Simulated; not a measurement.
For TiC (model structure, started from the CsCl type, Pm-3m, No. 221, 2 atoms in the cell), PBEsol (PAW) gives:

```
Item                       Result
------------------  -------------
lattice constant a        2.682 Å
formation enthalpy  0.252 eV/atom
```

**Question.** What does r²SCAN (PAW) give for the same quantities?

**Answer.** 
- lattice constant a: 2.704 Å (rises by 0.8 %)
- formation enthalpy: 0.301 eV/atom (goes up by 0.049 eV/atom)

Changes are worked out from the printed values.

Unless a cell is named, each level is at its own relaxed cell (PBEsol 9.64, r²SCAN 9.88 Å³/atom).

The program's density-functional and Hartree–Fock values are scalar-relativistic unless marked +SOC, with PAW data made under PBE.

A model structure was made by putting elements into a prototype or built by hand; it is no filed structure, need not be a known phase, and can be a saddle point held by its symmetry.
